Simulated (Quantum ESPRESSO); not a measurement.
# A self-consistent single point of ZrB6 (Pm-3m, 7 atoms in the cell) with Quantum ESPRESSO

Level of theory: LDA (PW92), PseudoDojo standard norm-conserving (LDA) pseudopotentials (plane waves; Quantum ESPRESSO).

The input file:

```fortran
&CONTROL
    calculation = 'scf'
    prefix = 'zrb6'
    outdir = './tmp/'
    pseudo_dir = './'
    verbosity = 'high'
    tprnfor = .true.
    tstress = .true.
/
&SYSTEM
    ibrav = 1
    A = 4.064452000
    nat = 7
    ntyp = 2
    ecutwfc = 80
    occupations = 'smearing'
    smearing = 'fermi-dirac'
    degauss = 0.0073499
/
&ELECTRONS
    conv_thr = 1.0d-10
/
ATOMIC_SPECIES
Zr    91.2240  Zr.upf
B     10.8100  B.upf
ATOMIC_POSITIONS {angstrom}
Zr    0.000000000    0.000000000    0.000000000
B     0.803176360    2.032226000    2.032226000
B     3.261275640    2.032226000    2.032226000
B     2.032226000    0.803176360    2.032226000
B     2.032226000    3.261275640    2.032226000
B     2.032226000    2.032226000    0.803176360
B     2.032226000    2.032226000    3.261275640
K_POINTS {automatic}
7 7 7  0 0 0
```

Output, abridged:

```
     G-vector sticks info
     --------------------
     sticks:   dense  smooth     PW     G-vecs:    dense   smooth      PW
     Sum        1489    1489    429                43819    43819    6667

     bravais-lattice index     =            1
     lattice parameter (alat)  =       7.6807  a.u.
     unit-cell volume          =     453.1089 (a.u.)^3
     number of atoms/cell      =            7
     number of atomic types    =            2
     number of electrons       =        30.00
     number of Kohn-Sham states=           19
     kinetic-energy cutoff     =      80.0000  Ry
     charge density cutoff     =     320.0000  Ry
     scf convergence threshold =      1.0E-10
     mixing beta               =       0.7000
     number of iterations used =            8  plain     mixing
     Exchange-correlation= SLA  PW   NOGX NOGC
                           (   1   4   0   0   0   0   0)

     crystal axes: (cart. coord. in units of alat)
               a(1) = (   1.000000   0.000000   0.000000 )
               a(2) = (   0.000000   1.000000   0.000000 )
               a(3) = (   0.000000   0.000000   1.000000 )

     reciprocal axes: (cart. coord. in units 2 pi/alat)
               b(1) = (  1.000000  0.000000  0.000000 )
               b(2) = (  0.000000  1.000000  0.000000 )
               b(3) = (  0.000000  0.000000  1.000000 )

     ./Zr.upf
     Pseudo is Norm-conserving + core correction, Zval = 12.0
     Using radial grid of 1584 points,  6 beta functions with:

     ./B.upf
     Pseudo is Norm-conserving + core correction, Zval =  3.0
     Using radial grid of 1498 points,  4 beta functions with:

     atomic species   valence    mass     pseudopotential
     Zr               12.00    91.22400     Zr( 1.00)
     B                 3.00    10.81000     B ( 1.00)

     48 Sym. Ops., with inversion, found

     point group O_h (m-3m)
     there are 10 classes
   Cartesian axes

     site n.     atom                  positions (alat units)
         1        Zr     tau(   1) = (   0.0000000   0.0000000   0.0000000  )
         2        B      tau(   2) = (   0.1976100   0.5000000   0.5000000  )
         3        B      tau(   3) = (   0.8023900   0.5000000   0.5000000  )
         4        B      tau(   4) = (   0.5000000   0.1976100   0.5000000  )
         5        B      tau(   5) = (   0.5000000   0.8023900   0.5000000  )
         6        B      tau(   6) = (   0.5000000   0.5000000   0.1976100  )
         7        B      tau(   7) = (   0.5000000   0.5000000   0.8023900  )

   Crystallographic axes

     site n.     atom                  positions (cryst. coord.)
         1        Zr     tau(   1) = (  0.0000000  0.0000000  0.0000000  )
         2        B      tau(   2) = (  0.1976100  0.5000000  0.5000000  )
         3        B      tau(   3) = (  0.8023900  0.5000000  0.5000000  )
         4        B      tau(   4) = (  0.5000000  0.1976100  0.5000000  )
         5        B      tau(   5) = (  0.5000000  0.8023900  0.5000000  )
         6        B      tau(   6) = (  0.5000000  0.5000000  0.1976100  )
         7        B      tau(   7) = (  0.5000000  0.5000000  0.8023900  )

     number of k points=    20  Fermi-Dirac smearing, width (Ry)=  0.0073
                       cart. coord. in units 2pi/alat
        k(    1) = (   0.0000000   0.0000000   0.0000000), wk =   0.0058309
        k(    2) = (   0.0000000   0.0000000   0.1428571), wk =   0.0349854
        k(    3) = (   0.0000000   0.0000000   0.2857143), wk =   0.0349854
   [... 17 lines left out ...]

     Dense  grid:    43819 G-vectors     FFT dimensions: (  45,  45,  45)

     Initial potential from superposition of free atoms

     starting charge      29.9967, renormalised to      30.0000

     Self-consistent Calculation

     iteration #  1     ecut=    80.00 Ry     beta= 0.70
     Davidson diagonalization with overlap

---- Real-time Memory Report at c_bands before calling an iterative solver
            99 MiB given to the printing process from OS
            62 MiB allocation reported by mallinfo(arena+hblkhd)
------------------
     ethr =  1.00E-02,  avg # of iterations =  2.0

     total energy              =    -135.78453268 Ry
     estimated scf accuracy    <       2.12474826 Ry

     iteration #  2     ecut=    80.00 Ry     beta= 0.70
     Davidson diagonalization with overlap

---- Real-time Memory Report at c_bands before calling an iterative solver
           109 MiB given to the printing process from OS
            75 MiB allocation reported by mallinfo(arena+hblkhd)
------------------
     ethr =  7.08E-03,  avg # of iterations =  5.8

     total energy              =    -133.41719681 Ry
     estimated scf accuracy    <      18.83363128 Ry

     iteration #  3     ecut=    80.00 Ry     beta= 0.70
     Davidson diagonalization with overlap

---- Real-time Memory Report at c_bands before calling an iterative solver
           110 MiB given to the printing process from OS
            76 MiB allocation reported by mallinfo(arena+hblkhd)
------------------
     ethr =  7.08E-03,  avg # of iterations =  4.5

     total energy              =    -136.88924145 Ry
     estimated scf accuracy    <       0.41682021 Ry

   [... 9 blocks of this kind left out ...]

     iteration # 13     ecut=    80.00 Ry     beta= 0.70
     Davidson diagonalization with overlap

---- Real-time Memory Report at c_bands before calling an iterative solver
           119 MiB given to the printing process from OS
            86 MiB allocation reported by mallinfo(arena+hblkhd)
------------------
     ethr =  1.13E-11,  avg # of iterations =  3.8

     total energy              =    -136.86187793 Ry
     estimated scf accuracy    <          2.5E-09 Ry

     iteration # 14     ecut=    80.00 Ry     beta= 0.70
     Davidson diagonalization with overlap

---- Real-time Memory Report at c_bands before calling an iterative solver
           119 MiB given to the printing process from OS
            86 MiB allocation reported by mallinfo(arena+hblkhd)
------------------
     ethr =  8.28E-12,  avg # of iterations =  4.0

     End of self-consistent calculation

          k = 0.0000 0.0000 0.0000 (  5449 PWs)   bands (ev):

   -39.1688 -17.1406 -17.1406 -17.1406  -4.4090   2.9212   3.5379   3.5379
     3.5379   4.6062   4.6062   9.4370   9.4370   9.4370  11.6364  11.6364
    12.8083  12.8083  12.8084

     occupation numbers
     1.0000   1.0000   1.0000   1.0000   1.0000   1.0000   1.0000   1.0000
     1.0000   1.0000   1.0000   1.0000   1.0000   1.0000   0.8118   0.8118
     0.0000   0.0000   0.0000

          k = 0.0000 0.0000 0.1429 (  5482 PWs)   bands (ev):

   -39.1684 -17.1505 -17.1395 -17.1395  -4.3335   2.1296   3.5846   3.5900
     3.5900   4.7030   5.5818   8.9709   8.9709   9.5553  10.6276  11.7833
    12.9595  12.9595  13.0637

     occupation numbers
     1.0000   1.0000   1.0000   1.0000   1.0000   1.0000   1.0000   1.0000
     1.0000   1.0000   1.0000   1.0000   1.0000   1.0000   1.0000   0.4982
     0.0000   0.0000   0.0000

   [... 18 blocks of this kind left out ...]

     the Fermi energy is    11.7826 ev

!    total energy              =    -136.86187793 Ry
     estimated scf accuracy    <          5.6E-12 Ry
     smearing contrib. (-TS)   =      -0.00620985 Ry
     internal energy E=F+TS    =    -136.85566808 Ry

     The total energy is F=E-TS. E is the sum of the following terms:
     one-electron contribution =      -5.95626144 Ry
     hartree contribution      =      17.47841512 Ry
     xc contribution           =     -34.81389684 Ry
     ewald contribution        =    -113.56392491 Ry

     convergence has been achieved in  14 iterations

     Forces acting on atoms (cartesian axes, Ry/au):

     atom    1 type  1   force =     0.00000000    0.00000000    0.00000000
     atom    2 type  2   force =     0.00594123    0.00000000    0.00000000
     atom    3 type  2   force =    -0.00594123   -0.00000000   -0.00000000
     atom    4 type  2   force =     0.00000000    0.00594123   -0.00000000
     atom    5 type  2   force =     0.00000000   -0.00594123    0.00000000
     atom    6 type  2   force =     0.00000000    0.00000000    0.00594123
     atom    7 type  2   force =     0.00000000    0.00000000   -0.00594123

     Total force =     0.014553     Total SCF correction =     0.000002

          total   stress  (Ry/bohr**3)                   (kbar)     P=      -89.70
  -0.00060973   0.00000000   0.00000000          -89.70        0.00        0.00
   0.00000000  -0.00060973   0.00000000            0.00      -89.70        0.00
   0.00000000   0.00000000  -0.00060973            0.00        0.00      -89.70

   JOB DONE.
```

The run converged in 14 iterations.

The starting cell comes from a database of computed structures (which also holds hypothetical and non-ambient phases and stackings), without a prior relaxation at this level. Its lattice was rescaled by a random factor within 2.5 % of one. With a pressure of about -9 GPa the cell is away from its equilibrium volume at this level.

Cost on one core of a shared machine: roughly 40 s.
